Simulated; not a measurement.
**The (111) surface of cubic SrTiO3 (a phase of room or higher temperature, not the 0 K ground state) in its 1x1 cell (cut with top plane Ti, bottom plane Ti), relaxed from an ideal cut (the real face may reconstruct), outermost plane spacing 1.14 Å in the ideal cut (one of several cuts of this face), with 1 Ti a cell over the bulk's ratio**

Calculation: r2SCAN, at the PBE geometry (plane waves to 500 eV, PAW).

Set-up: 26 atoms, O15Sr5Ti6, 11.4 Å thick at the start; mesh 5x5x1; 0.025 eV smearing; dipole correction on; single point; on the structure that PBE left under its start's symmetry; no spin (no spin-polarised run to compare, though such a face may carry moments), no spin-orbit, no U. The slab shows no gap on its mesh.

```
Item                                                                                          Result
-------------------------------------------------------------------  -------------------------------
work function of the top face                                                                3.57 eV
ionisation potential (bulk valence edge below the top vacuum level)                          6.85 eV
cost                                                                 around 2.3 core-minutes (rough)
```
